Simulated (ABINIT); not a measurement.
## Input and output of a self-consistent single point for PtAl2 (Fm-3m, 3 atoms in the cell) (ABINIT)

Computed with PBE, norm-conserving pseudopotentials (PseudoDojo nc-sr-05 PBE standard) (plane waves; ABINIT 10.0.3).

This input was run:

```
# PtAl2, PseudoDojo nc-sr-05 PBE standard
pp_dirpath "./"
pseudos "Al.upf, Pt.upf"
acell 3*1.0
rprim
         0.0000000000    5.7092254499    5.7092254499
         5.7092254499   -0.0000000000    5.7092254499
         5.7092254499    5.7092254499   -0.0000000000
natom 3
ntypat 2
znucl 13 78
typat 1 1 2
xred
         0.2500000000    0.2500000000    0.2500000000
         0.7500000000    0.7500000000    0.7500000000
         0.0000000000    0.0000000000    0.0000000000
ecut 42
occopt 3
tsmear 0.00499791
nband 17
kptopt 1
ngkpt 13 13 13
nshiftk 1
shiftk 0 0 0
nstep 100
tolvrs 1.0e-11
prtwf 0
prtden 0
enunit 2
```

Log, with long lists cut:

```
 Symmetries : space group Fm -3 m (#225); Bravais cF (face-center cubic)

 -outvars: echo values of preprocessed input variables --------
            acell      1.0000000000E+00  1.0000000000E+00  1.0000000000E+00 Bohr
             ecut      4.20000000E+01 Hartree
           enunit           2
              ixc     -101130
         kptrlatt       13    0    0      0   13    0      0    0   13
          kptrlen      1.04962833E+02
            natom           3
            nband          17
            ngfft          48      48      48
             nkpt          84
            nstep         100
             nsym          48
           ntypat           2
           occopt           3
            rprim      0.0000000000E+00  5.7092254499E+00  5.7092254499E+00
                       5.7092254499E+00 -0.0000000000E+00  5.7092254499E+00
                       5.7092254499E+00  5.7092254499E+00 -0.0000000000E+00
          spgroup         225
           tolvrs      1.00000000E-11
           tsmear      4.99791000E-03 Hartree
            typat      1  1  2
             xred      2.5000000000E-01  2.5000000000E-01  2.5000000000E-01
                       7.5000000000E-01  7.5000000000E-01  7.5000000000E-01
                       0.0000000000E+00  0.0000000000E+00  0.0000000000E+00
            znucl       13.00000   78.00000

== DATASET  1 ==================================================================

 Real(R)+Recip(G) space primitive vectors, cartesian coordinates (Bohr,Bohr^-1):
 R(1)=  0.0000000  5.7092254  5.7092254  G(1)= -0.0875776  0.0875776  0.0875776
 R(2)=  5.7092254  0.0000000  5.7092254  G(2)=  0.0875776 -0.0875776  0.0875776
 R(3)=  5.7092254  5.7092254  0.0000000  G(3)=  0.0875776  0.0875776 -0.0875776
 Unit cell volume ucvol=  3.7218732E+02 bohr^3
 Angles (23,13,12)=  6.00000000E+01  6.00000000E+01  6.00000000E+01 degrees

 getcut: wavevector=  0.0000  0.0000  0.0000  ngfft=  48  48  48
         ecut(hartree)=     42.000   => boxcut(ratio)=   2.03779

12 -101130 2 -1 1876                          pspcod,pspxc,lmax,lloc,mmax
     nproj     2     2     2     0

12 -101130 3 -1 1374                          pspcod,pspxc,lmax,lloc,mmax
     nproj     2     2     2     2

   8.32878940E+02                                ecore*ucvol(ha*bohr**3)

_setup2: Arith. and geom. avg. npw (full set) are    4838.285    4838.279

--- !BeginCycle
solver: {iscf: 7, nstep: 100, nline: 4, wfoptalg: 0, }
tolerances: {tolvrs: 1.00E-11, }
...

     iter   Etot(hartree)      deltaE(h)  residm     vres2
 ETOT  1  -135.15135269934    -1.352E+02 1.359E-01 3.695E+02
 ETOT  2  -135.19391831851    -4.257E-02 5.229E-02 9.725E+02
 ETOT  3  -135.32290016748    -1.290E-01 8.494E-03 1.365E+01
 ETOT  4  -135.32451931270    -1.619E-03 5.175E-03 5.343E-01
 ETOT  5  -135.32457462563    -5.531E-05 4.386E-03 4.173E-02
 ETOT  6  -135.32457874625    -4.121E-06 2.641E-03 2.074E-03
 ETOT  7  -135.32457900478    -2.585E-07 1.597E-03 5.316E-05
 ETOT  8  -135.32457901021    -5.424E-09 2.099E-03 2.513E-06
 ETOT  9  -135.32457901054    -3.328E-10 8.074E-04 6.536E-10
 ETOT 10  -135.32457901054    -1.734E-12 7.881E-04 3.450E-10
 ETOT 11  -135.32457901054     7.390E-12 2.357E-04 1.186E-12

 At SCF step   11       vres2   =  1.19E-12 < tolvrs=  1.00E-11 =>converged.

 Cartesian components of stress tensor (hartree/bohr^3)
  sigma(1 1)=  1.93610192E-04  sigma(3 2)=  0.00000000E+00
  sigma(2 2)=  1.93610192E-04  sigma(3 1)=  0.00000000E+00
  sigma(3 3)=  1.93610192E-04  sigma(2 1)=  0.00000000E+00

 ----iterations are completed or convergence reached----

 reduced coordinates (array xred) for    3 atoms
       0.250000000000      0.250000000000      0.250000000000
       0.750000000000      0.750000000000      0.750000000000
       0.000000000000      0.000000000000      0.000000000000
 cartesian forces (eV/Angstrom) at end:
    1     -0.00000000000000    -0.00000000000000    -0.00000000000000
    2     -0.00000000000000    -0.00000000000000    -0.00000000000000
    3     -0.00000000000000    -0.00000000000000    -0.00000000000000
 frms,max,avg= 0.0000000E+00 0.0000000E+00   0.000E+00  0.000E+00  0.000E+00 e/A
 length scales=  1.000000000000  1.000000000000  1.000000000000 bohr
              =  0.529177208590  0.529177208590  0.529177208590 angstroms
 Fermi (or HOMO) energy (hartree) =   0.29145   Average Vxc (hartree)=  -0.38696
 Eigenvalues (hartree) for nkpt=  84  k points:
 kpt#   1, nband= 17, wtk=  0.00046, kpt=  0.0000  0.0000  0.0000 (reduced coord)
  -3.34084   -1.65560   -1.65560   -1.65560   -0.06809    0.11779    0.11779    0.11779
   0.16498    0.16498    0.38190    0.42949    0.42949    0.42949    0.47641    0.47641
   0.47641
      occupation numbers for kpt#   1
   2.00000    2.00000    2.00000    2.00000    2.00000    2.00000    2.00000    2.00000
   2.00000    2.00000    0.00000    0.00000    0.00000    0.00000    0.00000    0.00000
   0.00000
 prteigrs : prtvol=0 or 1, do not print more k-points.

 Fermi (or HOMO) energy (eV) =   7.93084   Average Vxc (eV)= -10.52963
 Eigenvalues (   eV  ) for nkpt=  84  k points:
 kpt#   1, nband= 17, wtk=  0.00046, kpt=  0.0000  0.0000  0.0000 (reduced coord)
 -90.90894  -45.05127  -45.05127  -45.05127   -1.85278    3.20528    3.20528    3.20528
   4.48920    4.48920   10.39209   11.68711   11.68711   11.68711   12.96385   12.96385
  12.96385
 prteigrs : prtvol=0 or 1, do not print more k-points.

--- !EnergyTerms
comment             : Components of total free energy in Hartree
kinetic             :  3.88263828682389E+01
hartree             :  3.94029080875246E+01
xc                  : -2.59209600700454E+01
Ewald energy        : -7.71057390469259E+01
psp_core            :  2.23779503356665E+00
local_psp           : -1.21490405496188E+02
non_local_psp       :  8.72817585743694E+00
internal            : -1.35321842766392E+02
'-kT*entropy'       : -2.73624414397006E-03
total_energy        : -1.35324579010536E+02
total_energy_eV     : -3.68236906514859E+03
band_energy         : -1.43221938942741E+01
...

-Cartesian components of stress tensor (GPa)         [Pressure= -5.6962E+00 GPa]
- sigma(1 1)=  5.69620755E+00  sigma(3 2)=  0.00000000E+00
- sigma(2 2)=  5.69620755E+00  sigma(3 1)=  0.00000000E+00
- sigma(3 3)=  5.69620755E+00  sigma(2 1)=  0.00000000E+00

 Calculation completed.
```

The run converged in 11 iterations.

The starting cell has typed, rounded lattice constants, without a prior relaxation at this level. Its lattice was rescaled by a random factor within 2.5 % of one. Spin polarisation is off. With a pressure of about -6 GPa the cell is away from its equilibrium volume at this level.

Cost on one core of a shared machine: roughly 7 min.
